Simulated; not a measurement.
Cell and atoms of amorphous hafnia (Hf18O36):

```
HfO2
1.0
    9.13292    -0.03967    -0.04212
   -0.03967     9.34104     0.01714
   -0.04212     0.01714     8.49943
Hf O
18 36
Cartesian
  4.73058   8.92346   3.93600
  8.36050   3.44187   0.44283
  0.05003   6.17222   5.99148
  4.38286   1.09533   8.21272
  5.96786   7.27014   7.58982
  5.99951   5.82146   4.26151
  8.47812   6.95361   2.05050
  2.54313   2.38422   2.16186
  1.62409   5.32386   0.38686
  3.34943   3.97223   6.03780
  1.52622   8.73360   0.03544
  6.50900   3.56895   6.34516
  1.63991   0.65884   5.39089
  4.81845   4.78663   0.90633
  7.52653   0.40323   6.30970
  5.74819   2.54027   3.21702
  8.38676   0.81178   2.88946
  2.36344   6.56387   3.52087
  4.58938   2.59456   1.30952
  8.79963   0.14105   4.73758
  9.02553   8.95478   1.47710
  5.66142   8.72475   5.60780
  6.87372   1.98803   4.94424
  6.47027   4.30367   8.32642
  7.05049   7.23152   3.37399
  0.42676   6.80438   4.05645
  5.00173   3.84565   4.73828
  7.31433   6.89304   0.49712
  0.17026   4.68192   7.47756
  0.38924   0.30446   7.13420
  3.99348   1.53730   3.69131
  2.88592   0.60959   1.12876
  7.68860   2.20196   7.38636
  7.80489   7.50701   6.46342
  5.93804   4.61072   2.59263
  7.66938   4.87768   5.21161
  4.39282   6.91413   3.57232
  9.04352   5.06363   1.56158
  1.35365   6.96736   7.52955
  4.75604   2.55956   6.95515
  1.15467   1.61913   3.38131
  2.11097   2.52237   5.77026
  4.57068   6.66905   0.38689
  6.25918   0.48475   2.83459
  2.88796   4.68278   2.16624
  1.19472   2.93439   0.80211
  1.65497   7.09329   1.58961
  6.01230  -0.00695   8.01310
  7.65977   2.52269   2.12155
  3.19989   4.48100   7.97629
  2.21988   5.40490   5.18985
  5.36626   5.73070   6.27192
  2.97284   0.11887   7.10781
  2.62324   8.54369   4.33663
```

Methods: PBE, scalar-relativistic without spin-orbit coupling; r2SCAN, scalar-relativistic without spin-orbit coupling; HSE06, scalar-relativistic without spin-orbit coupling. Neutral PBE cell, which sets geometry, pressure and energy: sampling: a 2×2×2 Γ-centred mesh; Fermi-Dirac width 0.02 eV; no spin polarisation. Exact exchange is cut at the faces of this 8 Å cell, which leaves hybrid gaps a finite-size error.

The cell was made by melting and quenching with the CHGNet potential and then relaxed with DFT. O atoms were pushed apart under 1.9 Å during the dynamics, to hinder bonds among them. The hot cell started wider than the set density and was brought back towards it in steps. It is the lowest in DFT energy of 2 quenches. It is a model cell: composition and starting density were chosen by hand, and all elements were melted together. No dispersion term was used. A short ab initio anneal came between quench and relaxation. Its density started from a set value of 8.64 and ended at 8.68 g/cm³. The simulated quench (nominally 480 K/ps over its main leg) is rapid and tends to freeze in more defects than a deposited or slowly cooled glass has. A cell of this size samples the disorder only roughly. Volume and shape were free in the relaxation.

Give the pressure, the energy against reference phases and the spacing of the highest filled and lowest empty levels.


| Quantity | Value |
|---|---|
| Pressure on a 2×2×2 Γ-centred mesh | -0.1 kbar |
| Largest force and stress component on that mesh (the relaxation ran on the zone centre alone) | 0.15 eV/Å and 0.2 GPa |
| Energy relative to HfO2 (P2_1/c) (lowest mix at this level among the phases computed, not always the ambient ones) | 0.185 eV/atom |
| Level gap on a 2×2×2 Γ-centred mesh (PBE) | 3.73 eV |
| Level gap at the zone centre (PBE) | 3.73 eV |
| Level gap at the zone centre (r2SCAN) | 4.20 eV |
| Level gap at the zone centre (HSE06) | 5.28 eV |
| Distance between the nearest levels spread over more than a fifth of the atoms or a third of the atoms of their main element (six at least) (PBE, zone centre) | 4.25 eV |

At PBE and the zone centre, how localised are the states just below and above the Fermi level (participation number: the atoms over which a state spreads)?

The highest filled state is spread over 5.1 atoms' worth, largest on O28, with weights by element (charge in smoothed Voronoi cells) O 0.95, Hf 0.05. The lowest empty state is spread over 22.2 atoms' worth, largest on Hf16, with weights by element (charge in smoothed Voronoi cells) Hf 0.62, O 0.38.

At PBE the levels at the filled edge of the gap are localised (band-tail or defect states), and the nearest spread-out levels lie 4.3 eV apart at the zone centre.

Cut-offs for bonds: Hf-Hf 3.34 Å, Hf-O 2.58 Å, O-O 1.58 Å. Two cations that share two anions don't count as bonded, nor two that share one unless they lie closer than Hf-Hf 3.25 Å.
